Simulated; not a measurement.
The parent structure is LiOsO₃ (space group R3c, No. 161; a cell from a computed database, its experimental status unchecked).

```xyz
10
Lattice="2.5148 1.4519 4.4063 -2.5148 1.4519 4.4063 0.0000 -2.9039 4.4063" Properties=species:S:1:pos:R:3 pbc="T T T"
Li     0.0000     0.0000     9.4518
Li     0.0000     0.0000     2.8423
Os     0.0000     0.0000     6.6098
Os     0.0000     0.0000     0.0002
O      0.6538    -1.4662     5.5394
O      0.9429     1.2993     5.5394
O     -1.5967     0.1669     5.5394
O     -0.9181    -1.2850     7.7426
O      1.5719    -0.1526     7.7426
O     -0.6538     1.4376     7.7426
```

Cartesian axes are those of the cell as printed.

The values are results of PBEsol, scalar-relativistic without spin-orbit coupling, not measurements.

It is then changed as follows: every lattice vector is shortened by 1.29 %, atoms relaxed at fixed cell.

Predict the stress tensor and what it implies for the stiffness.

Stress of the strained cell less that of the base (GPa, compression positive):
```
    7.0     0.0     0.0
    0.0     7.0     0.0
    0.0     0.0     7.5
```

Then B = −ΔP/(ΔV/V₀) with ΔV/V₀ = -0.0382 gives secant stiffness values (nonlinear terms included at this strain): B (at held cell shape, above the free-shape value) ≈ 188 GPa.

As a check, the harmonic strain energy −½ V₀ Δσ:ε is 8.4 meV/atom; the computed energy rise is 8.0 meV/atom.

Stability against distortions was not tested. Starting moments died away, wholly or in part, for the base; another magnetic solution may exist. No Hubbard U is applied, and correlation can decide whether such a compound is a metal. The final runs are not spin-polarised.
